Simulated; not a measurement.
## The (211) surface of silicon in its 1x1 cell, relaxed from an ideal cut (the real face may reconstruct), outermost plane spacing 1.12 Å in the ideal cut (in the relaxation like top atoms buckled by 0.7 Å)

Method: PBE (plane waves to 420 eV, PAW).

Slab: 22 atoms, 11.2 Å thick at the start; k 7x3x1, smearing 0.025 eV, dipole-corrected; all atoms relaxed; start symmetry kept, larger cells not searched; no spin (no spin-polarised run to compare, though such a face may carry moments), no spin-orbit, no U. The slab shows no gap on its mesh.

surface energy (mean of both faces): 1.68 J/m²
surface energy before relaxation: 1.93 J/m²
work function of the top face: 4.76 eV
ionisation potential (bulk valence edge below the top vacuum level): 4.84 eV
energy released by relaxation: 1.18 eV
cost: very roughly 9 core-minutes
